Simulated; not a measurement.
Run on a single layer of MoS₂ with vacuum between its periodic images (P-6m2, 3 atoms in the cell): zone-centre phonon calculation.

Computed with LDA (PW92), default PAW files made with PBE (plane waves).

```
CELL_PARAMETERS angstrom
      3.16821     0.00000     0.00000
     -1.58411     2.74375     0.00000
      0.00000     0.00000    17.24793
ATOMIC_POSITIONS crystal
  Mo 0.00000 0.00000 0.00000
  S  0.33333 0.66667 0.08949
  S  0.33333 0.66667 0.91051
```

Reference input (self-consistent single point, DFT, LDA (PW92), plane waves, default PAW files made with PBE): basis.ecutwfc = 420 eV; kpoints.mp_grid.grid = 9 9 2; hamiltonian.xc = lda; hamiltonian.pseudopotentials = {kind: paw} (the program's default PAW files); scf.occupations.method = fermi_dirac; scf.occupations.width = 0.02 eV. This run's input differs from it in these lines:

```diff
@@ -21,8 +21,7 @@
   occupations:
-    method: fermi_dirac
-    width: 0.02
-output:
-  forces: true
-  eigenvalues: true
-  stress: true
+    method: fixed
+phonons:
+  method: dfpt
+  dielectric: true
+  rigid_motions: translations
```

Output, abridged:

```
SCF iter   1: F=—  HF=-6584.755301 eV  |F-HF|=—  |Δ(HF+E_count)|=         —  Δρ=4.95e-3  dr2=3.92e-2  ethr=1.77e-3  ⟨swp⟩=6.3  Hψ=4607  notcnv=0  defer=86
all-band conjugate gradients solve this SCF's bands
preconditioner: auto → none
SCF iter   2: F=—  HF=-6584.776316 eV  |F-HF|=—  |Δ(HF+E_count)|=   2.10e-2  Δρ=6.11e-3  dr2=1.64e-1  ethr=1.51e-4  ⟨swp⟩=4.0  Hψ=2341  notcnv=0  defer=100
SCF iter   3: F=—  HF=-6584.753979 eV  |F-HF|=—  |Δ(HF+E_count)|=   2.23e-2  Δρ=1.99e-3  dr2=5.17e-3  ethr=1.51e-4  ⟨swp⟩=3.0  Hψ=1395  notcnv=0  defer=100
   [... lines left out ...]
SCF iter   6: F=—  HF=-6584.754250 eV  |F-HF|=—  |Δ(HF+E_count)|=   5.92e-5  Δρ=8.90e-6  dr2=1.67e-7  ethr=3.44e-9  ⟨swp⟩=2.5  Hψ=1499  notcnv=0  defer=46
SCF iter   7: F=—  HF=-6584.754250 eV  |F-HF|=—  |Δ(HF+E_count)|=   1.20e-8  Δρ=1.33e-6  dr2=3.63e-9  ethr=6.43e-10  ⟨swp⟩=2.7  Hψ=1496  notcnv=0  defer=46
SCF iter   8: F=—  HF=-6584.754250 eV  |F-HF|=—  |Δ(HF+E_count)|=  7.37e-11  Δρ=4.42e-7  dr2=5.59e-10  ethr=1.40e-11  ⟨swp⟩=2.9  Hψ=1730  notcnv=0  defer=46
SCF iter   9: F=-6584.754250 eV  HF=-6584.754250 eV  |F-HF|=3.55e-11  |Δ(HF+E_count)|=  1.42e-10  Δρ=1.50e-7  dr2=3.66e-11  ethr=1.00e-12  ⟨swp⟩=12.1  Hψ=6842  notcnv=0
SCF 1 converged in 9 iterations: F = -6584.754250 eV  dr2 = 3.66e-11
DFPT response loops at Γ: preconditioner auto → none (the input reference at scf.mixing.eps_inf says where Resta's filter doesn't serve); β = 0.50 …
── the response to a field inside a basis, on 10×10×2 k-points: an SCF that follows is theirs, and a resumed run solves both again ──
Crystal: 3 atoms, lattice volume = 149.932 Å³
Bands: 14, of which v1, the nominal top of the filled ones, is band 13 counted from 1 (12 counted from 0)
k-points: 30 of 200 (irreducible under 4 space group operations, time reversal used)
Initial density: handed on by an earlier stage of this run
Initial wavefunctions: pseudopotential atomic-orbital guess (no wavefunctions were taken with the density)
Eigensolver: Dense (30 Hₖ)
   [... lines left out ...]
WARN: field response: ε∞ stands inside a basis, on 10×10×2 points …
Free energy (F): -6584.754250 eV
Fermi energy:    -0.373669 eV
   [... lines left out ...]
        381.95      1             0.7410
        384.24      1             0.7410
        405.70      1             0.0000
        466.72      1             0.0089
  optical modes at Γ + LO–TO along q̂ = [0.0000, 0.0000, 1.0000]:
      ω (cm⁻¹)  modes    IR ((D/Å)²/amu)
        283.13      2             0.0000
        381.95      2             1.4820
        405.70      1             0.0000
        466.82      1             0.0089
```

The first SCF converged in 9 iterations; with the second one, for the response, the run took 13.

Summary of the result:
Free energy E − TS (on the zero of these files): -6584.7543 eV
Top of the valence band (on the code's own zero): -0.37 eV
Gap on the k-point mesh: 1.62 eV
Zone-centre frequencies (cm⁻¹; negative means imaginary): 0, 0, 0, 283, 283, 382, 382, 406, 467
ε∞ of the cell, layer and vacuum together, at this k-point mesh (xx, yy, zz; it depends on the cell's height and is no property of the layer alone): 6.01, 6.01, 1.42
Born charges at this mesh (e): in the plane Mo -1.11, S 0.56, S 0.56; across it Mo -0.12, S 0.06, S 0.06

The starting cell comes from a database of computed structures (which also holds hypothetical and non-ambient phases and stackings), without a prior relaxation at this level. Its lattice was rescaled by up to half a per cent. The frequencies listed for the zone centre hold no LO-TO term, as is right for a single layer, whose LO-TO splitting vanishes at Γ. The LO–TO rows in the output treat the cell as a bulk crystal of repeated layers, so their shifts depend on the cell's height.

Cost on one core of a shared machine: roughly 2 min.

Keys are those of the program.
